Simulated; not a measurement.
Start of a relaxation of (BeTe)7/(ZnSe)7 zinc blende (110) superlattice on ZnSe:

```yaml
crystal:
  lattice:
    - [4.05397, 0.00000, 0.00000]
    - [0.00000, 5.73216, 0.00000]
    - [0.00000, 0.00000, 28.04159]
  atoms:
    - { symbol: Be, position: [0.00000, 0.00000, 0.00000] }
    - { symbol: Te, position: [0.50000, 0.25000, 0.00000] }
    - { symbol: Be, position: [0.50000, 0.50000, 0.07057] }
    - { symbol: Te, position: [0.00000, 0.75000, 0.07057] }
    - { symbol: Be, position: [0.00000, 0.00000, 0.14114] }
    - { symbol: Te, position: [0.50000, 0.25000, 0.14114] }
    - { symbol: Be, position: [0.50000, 0.50000, 0.21172] }
    - { symbol: Te, position: [0.00000, 0.75000, 0.21172] }
    - { symbol: Be, position: [0.00000, 0.00000, 0.28229] }
    - { symbol: Te, position: [0.50000, 0.25000, 0.28229] }
    - { symbol: Be, position: [0.50000, 0.50000, 0.35286] }
    - { symbol: Te, position: [0.00000, 0.75000, 0.35286] }
    - { symbol: Be, position: [0.00000, 0.00000, 0.42343] }
    - { symbol: Te, position: [0.50000, 0.25000, 0.42343] }
    - { symbol: Zn, position: [0.50000, 0.50000, 0.49486] }
    - { symbol: Se, position: [0.00000, 0.75000, 0.49486] }
    - { symbol: Zn, position: [0.00000, 0.00000, 0.56715] }
    - { symbol: Se, position: [0.50000, 0.25000, 0.56715] }
    - { symbol: Zn, position: [0.50000, 0.50000, 0.63943] }
    - { symbol: Se, position: [0.00000, 0.75000, 0.63943] }
    - { symbol: Zn, position: [0.00000, 0.00000, 0.71172] }
    - { symbol: Se, position: [0.50000, 0.25000, 0.71172] }
    - { symbol: Zn, position: [0.50000, 0.50000, 0.78400] }
    - { symbol: Se, position: [0.00000, 0.75000, 0.78400] }
    - { symbol: Zn, position: [0.00000, 0.00000, 0.85629] }
    - { symbol: Se, position: [0.50000, 0.25000, 0.85629] }
    - { symbol: Zn, position: [0.50000, 0.50000, 0.92857] }
    - { symbol: Se, position: [0.00000, 0.75000, 0.92857] }
```

These are PBE (plane waves to 420 eV, PAW) values and carry that method's errors. Spin–orbit coupling is left out. Its k-point mesh 6×4×1, Fermi–Dirac width 0.01 eV.

Held fixed: cell quantities a, b, angles; free forces relaxed under 0.02 eV/Å.

What does it relax into, and how much energy is released?

The energy falls by 0.471 eV, and the end has space group Pmm2, which the start had and the run cannot lower.

```yaml
crystal:
  lattice:
    - [4.05397, 0.00000, 0.00000]
    - [0.00000, 5.73216, 0.00000]
    - [0.00000, 0.00000, 28.09129]
  atoms:
    - { symbol: Be, position: [0.00000, 0.97949, 0.99734] }
    - { symbol: Te, position: [0.50000, 0.22532, 0.00073] }
    - { symbol: Be, position: [0.50000, 0.47927, 0.07063] }
    - { symbol: Te, position: [0.00000, 0.72690, 0.06915] }
    - { symbol: Be, position: [0.00000, 0.97885, 0.14047] }
    - { symbol: Te, position: [0.50000, 0.22692, 0.14110] }
    - { symbol: Be, position: [0.50000, 0.47897, 0.21172] }
    - { symbol: Te, position: [0.00000, 0.72713, 0.21172] }
    - { symbol: Be, position: [0.00000, 0.97885, 0.28297] }
    - { symbol: Te, position: [0.50000, 0.22692, 0.28234] }
    - { symbol: Be, position: [0.50000, 0.47927, 0.35280] }
    - { symbol: Te, position: [0.00000, 0.72690, 0.35428] }
    - { symbol: Be, position: [0.00000, 0.97949, 0.42609] }
    - { symbol: Te, position: [0.50000, 0.22532, 0.42271] }
    - { symbol: Zn, position: [0.50000, 0.51853, 0.49561] }
    - { symbol: Se, position: [0.00000, 0.77203, 0.49367] }
    - { symbol: Zn, position: [0.00000, 0.02276, 0.56653] }
    - { symbol: Se, position: [0.50000, 0.27272, 0.56812] }
    - { symbol: Zn, position: [0.50000, 0.52339, 0.63995] }
    - { symbol: Se, position: [0.00000, 0.77342, 0.63916] }
    - { symbol: Zn, position: [0.00000, 0.02230, 0.71172] }
    - { symbol: Se, position: [0.50000, 0.27239, 0.71172] }
    - { symbol: Zn, position: [0.50000, 0.52339, 0.78349] }
    - { symbol: Se, position: [0.00000, 0.77342, 0.78428] }
    - { symbol: Zn, position: [0.00000, 0.02276, 0.85691] }
    - { symbol: Se, position: [0.50000, 0.27272, 0.85531] }
    - { symbol: Zn, position: [0.50000, 0.51853, 0.92782] }
    - { symbol: Se, position: [0.00000, 0.77203, 0.92976] }
```
